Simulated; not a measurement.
Cubic perovskite KNiF3, treated with PBEsol (PAW).

Settings: plane-wave cutoff 520 eV, 8×8×8 k mesh, Fermi–Dirac smearing 0.01 eV, spin-polarised with parallel moments, scalar-relativistic PAW data made under PBE.

Computed points:

| V (Å³/atom) | E − E_lowest (meV/atom) | P (GPa) |
|---|---|---|
| 12.044 | 13.80 | 6.11 |
| 12.300 | 5.89 | 3.83 |
| 12.556 | 1.41 | 1.80 |
| 12.812 | 0.00 | 0.00 |
| 13.069 | 1.32 | -1.61 |
| 13.325 | 5.07 | -3.05 |
| 13.581 | 10.99 | -4.33 |

**Question.** Estimate the bulk modulus from the pressures at 12.556 and 13.069 Å³/atom, and compare it with a fit to all energies.

**Answer.** B = −V dP/dV. Between V = 12.556 and 13.069 Å³/atom, dP/dV = (-1.61 − (1.80))/(13.069 − 12.556) = -6.65 GPa per Å³/atom; at the midpoint 12.812 Å³/atom this gives B ≈ 85.2 GPa. The third-order Birch–Murnaghan fit gives V0 = 12.812 Å³/atom, B0 = 85.3 GPa, B′ = 4.7, which lies within 1 % of that estimate.

Note: the moments were set parallel (ferromagnetic), whereas real KNiF3 orders antiferromagnetically; the relaxation could not lower the start's symmetry, so the cell can be a saddle point above a distorted one; without U or exact exchange, gaps and moments of open d shells tend to come out too small.

Static lattice: no zero-point or thermal effects.
